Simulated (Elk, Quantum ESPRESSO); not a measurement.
**One structure in several programs: TbCo₂Si₂ (I4/mmm, 5 atoms in the cell)**

Self-consistent single point.

```yaml
crystal:
  lattice:
    - [-1.92908, 1.92908, 4.86170]
    - [1.92908, -1.92908, 4.86170]
    - [1.92908, 1.92908, -4.86170]
  atoms:
    - { symbol: Tb, position: [0.00000, 0.00000, 0.00000], spin: 6.0 }
    - { symbol: Co, position: [0.75000, 0.25000, 0.50000] }
    - { symbol: Co, position: [0.25000, 0.75000, 0.50000] }
    - { symbol: Si, position: [0.62984, 0.62984, 0.00000] }
    - { symbol: Si, position: [0.37016, 0.37016, 0.00000] }
```
(The spins are starting values, not results.)

All programs got the same cell, k-point mesh and kind of occupations, and the same starting moments (in Quantum ESPRESSO's words: occupations = smearing; smearing = fermi-dirac; degauss = 0.0036749 Ry; nspin = 2; K_POINTS = automatic 7 7 7 0 0 0); potentials, basis and cutoffs are each program's usual ones.

| code | model | size of the net moment (μB/atom) | cutoff |
|---|---|---|---|
| Quantum ESPRESSO | PBEsol, SSSP 1.1.2 efficiency (PBE) pseudopotentials | 1.23 | 50 Ry |
| Elk | PBEsol, all-electron FP-LAPW, Elk's shipped species files, APW+lo basis with extra local orbitals | 1.21 | rgkmax 7.5 |

The spread over the programs that give each value: size of the net moment within 0.02 μB/atom.

The starting cell comes from a database of computed structures (which also holds hypothetical and non-ambient phases and stackings), without a prior relaxation at this level. On Quantum ESPRESSO's run: Spin-orbit coupling is off. With one magnetic atom in the cell only a parallel order is possible. With U or open f shells several self-consistent states can exist. The f electrons are in the valence without U or exact exchange, which can misplace them near the Fermi level. Spin-orbit terms, which matter for f shells, are left out. With a pressure of about -4 GPa the cell is away from its equilibrium volume at this level.

Task: Why do the programs differ, and what cannot be compared?

Result: Differences of this kind can come from the potentials, where these differ, and from what each basis and cutoff leave unconverged. The zero of total energies and Fermi levels follows the potentials and each program's conventions, so they are not compared here. Elk treats all electrons, but the usual bases taken here (sphere radii, linearisation, local orbitals, empty states) were not tested for convergence, so the values are no reference for the others. Site moments depend on each program's spheres or projections; the total moment of the cell does not.

Left out of this page: unnamed code (with a known weakness of the program); FLEUR (stopped by limits of time or memory).
